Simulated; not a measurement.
**Pressure series in MgSe**

Base system: MgSe in the rock salt structure (space group Fm-3m, No. 225; a = 5.4496 Å).

Cell and atoms are relaxed at each pressure.

Calculations: DFT with PBEsol, PAW potentials and a 420 eV plane-wave cutoff, no SOC.

```json
[
 {"variant": "base", "smallest direct gap": "2.50 eV", "band gap": "1.78 eV", "lattice parameter a": "5.450 Å"},
 {"variant": "pressure −2 GPa", "smallest direct gap": "2.29 eV", "band gap": "1.72 eV", "lattice parameter a": "5.510 Å"},
 {"variant": "pressure −1 GPa", "smallest direct gap": "2.40 eV", "band gap": "1.75 eV", "lattice parameter a": "5.479 Å"},
 {"variant": "pressure 0.9 GPa", "smallest direct gap": "2.59 eV", "band gap": "1.80 eV", "lattice parameter a": "5.425 Å"},
 {"variant": "pressure 2.1 GPa", "smallest direct gap": "2.71 eV", "band gap": "1.82 eV", "lattice parameter a": "5.395 Å"},
 {"variant": "pressure 4.5 GPa", "smallest direct gap": "2.93 eV", "band gap": "1.87 eV", "lattice parameter a": "5.339 Å"},
 {"variant": "pressure 9 GPa", "smallest direct gap": "3.30 eV", "band gap": "1.95 eV", "lattice parameter a": "5.252 Å"},
 {"variant": "pressure 15 GPa", "smallest direct gap": "3.74 eV", "band gap": "2.03 eV", "lattice parameter a": "5.158 Å"},
 {"variant": "pressure 22.5 GPa", "smallest direct gap": "4.22 eV", "band gap": "2.11 eV", "lattice parameter a": "5.063 Å"},
 {"variant": "pressure 30 GPa", "smallest direct gap": "4.66 eV", "band gap": "2.18 eV", "lattice parameter a": "4.985 Å"}
]
```

Load acts through the strain it causes; cell and atoms are relaxed under it. No phonon test of stability was made. No other phases were tried under pressure.
